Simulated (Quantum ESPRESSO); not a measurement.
**Short convergence ladders for LiI (Fm-3m, 2 atoms in the cell)**

```
CELL_PARAMETERS angstrom
      0.00000     3.02505     3.02505
      3.02505     0.00000     3.02505
      3.02505     3.02505     0.00000
ATOMIC_POSITIONS crystal
  Li 0.00000 0.00000 0.00000
  I  0.50000 0.50000 0.50000
```

Base method: PBE, SSSP 1.1.2 efficiency (PBE) pseudopotentials (plane waves; Quantum ESPRESSO 7.5).

Base settings: ecutwfc = 40 Ry; ecutrho = 320 Ry; occupations = smearing; smearing = fd; degauss = 0.0036749 Ry; potentials = {Li: li_pbe_v1.4.uspp.F.UPF, I: I.pbe-n-kjpaw_psl.0.2.UPF}; K_POINTS = automatic 7 7 7 0 0 0; conv_thr = 1e-08 Ry; mixing_beta = 0.4.

**Zone-centre phonons against the mesh**

In this ladder: occupations = fixed; smearing = default; degauss = default; nbnd = 9; ph.x.tr2_ph = 1e-14; ph.x.fildyn = dyn.G; ph.x.epsil = true; dynmat.x.fildyn = dyn.G; dynmat.x.asr = crystal.

Frequencies are those of the unrelaxed cell, without the LO-TO term of polar crystals. The frequency's drop at the last step, where the Born charge and ε∞ stand still, is numerical scatter and not a trend with the mesh; the frequency is settled only to about 3 cm⁻¹.

Only quantities that move along the ladder and can be compared are tabulated.

```csv
K_POINTS,highest zone-centre frequency (cm⁻¹),largest Born charge (mean of the diagonal) (e),mean ε∞
automatic 3 3 3 0 0 0,92.9,1.697,5.148
automatic 4 4 4 0 0 0,105.4,1.438,4.464
automatic 5 5 5 0 0 0,106.6,1.362,4.232
automatic 11 11 11 0 0 0,106.6,1.332,4.115
automatic 14 14 14 0 0 0,104.0,1.332,4.116
```

Coarsest K_POINTS that holds the largest Born charge (mean of the diagonal) within 0.05 e of the last step, with all finer ones: automatic 5 5 5 0 0 0; the step before is off by 0.11 e.

Coarsest K_POINTS that holds the highest zone-centre frequency within 10 cm⁻¹ of the last step, with all finer ones: automatic 4 4 4 0 0 0; the step before is off by 11 cm⁻¹.

Coarsest K_POINTS that holds the mean ε∞ within 0.5 of the last step, with all finer ones: automatic 4 4 4 0 0 0; the step before is off by 1.0.

**The dielectric constant against the mesh**

In this ladder: occupations = fixed; smearing = default; degauss = default; nbnd = 9; ph.x.tr2_ph = 1e-14; ph.x.trans = false; ph.x.epsil = true; ph.x.zeu = true.

Only quantities that move along the ladder and can be compared are tabulated.

| K_POINTS | largest Born charge (mean of the diagonal) (e) | mean ε∞ |
|---|---|---|
| automatic 3 3 3 0 0 0 | 1.697 | 5.148 |
| automatic 4 4 4 0 0 0 | 1.438 | 4.464 |
| automatic 5 5 5 0 0 0 | 1.362 | 4.232 |
| automatic 7 7 7 0 0 0 | 1.335 | 4.127 |
| automatic 11 11 11 0 0 0 | 1.332 | 4.115 |
| automatic 17 17 17 0 0 0 | 1.332 | 4.116 |

Coarsest K_POINTS that holds the largest Born charge (mean of the diagonal) within 0.005 e of the last step, with all finer ones: automatic 7 7 7 0 0 0; the step before is off by 0.030 e.

Coarsest K_POINTS that holds the mean ε∞ within 0.5 of the last step, with all finer ones: automatic 4 4 4 0 0 0; the step before is off by 1.0.

On the base run: the starting cell has typed, rounded lattice constants, without a prior relaxation at this level. Its lattice was rescaled by up to half a per cent.
